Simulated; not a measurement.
The parent structure is LaOF (space group R-3m, No. 166; a = 4.013 Å, c = 20.068 Å (hexagonal axes)). Axes: x lies along a and z along c of the hexagonal cell.

Perturbation: biaxial strain −4.01 %, plane normal [001], relaxed out of plane (Cartesian); in-plane vectors clamped, the third vector and the atoms free.

Levels (PAW): PBEsol (420 eV, no spin-orbit coupling); HSE06 (420 eV, spin-orbit coupling left out).

The geometry is relaxed with PBEsol.

```
Item              Result
---------------  -------
PBEsol band gap  4.30 eV
```

Q: How does going to HSE06 change the band gap?

A: The band gap goes up by 1.71 eV (4.30 eV → 6.01 eV).

Single points use the geometry relaxed with PBEsol. HSE06 gaps are upper bounds (no full band path). Stability against distortions was not tested.
